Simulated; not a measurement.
Base system: BaZrO₃ in the cubic perovskite structure (space group Pm-3m, No. 221; a = 4.227 Å). Axes: x, y, z lie along the cube axes.

Method: PBE, PAW, 420 eV (spin-orbit coupling left out).

Base values:

The pressure comes out as 0.01 GPa and the band gap is 3.18 eV. The smallest direct gap comes out as 3.40 eV.

Perturbation: the cell is compressed by 1.20 % along z with no lateral relaxation, atoms relaxed at fixed cell.

Problem. Predict the new energy relative to the base.

Solution. The energy goes up by 2.0 meV/atom.

Problem. Estimate the effect on the electron mass.

Solution. The electron mass amounts to 2.7 mₑ along z, 0.36 mₑ across (at Γ).

Problem. Estimate the effect on the pressure.

Solution. The pressure (mean of the normal stresses, compression positive) goes up by 1.89 GPa to 1.90 GPa.

Problem. What does the calculation give for the band gap after the change?

Solution. The band gap drops by 0.01 eV, from 3.18 eV to 3.17 eV.

Problem. Estimate the effect on the smallest direct gap.

Solution. The smallest direct gap shrinks by 0.03 eV to 3.37 eV.

The cells carry an imposed strain or load. Effective masses come from finite differences of ±0.01 Å⁻¹. No phonon test of stability was made.
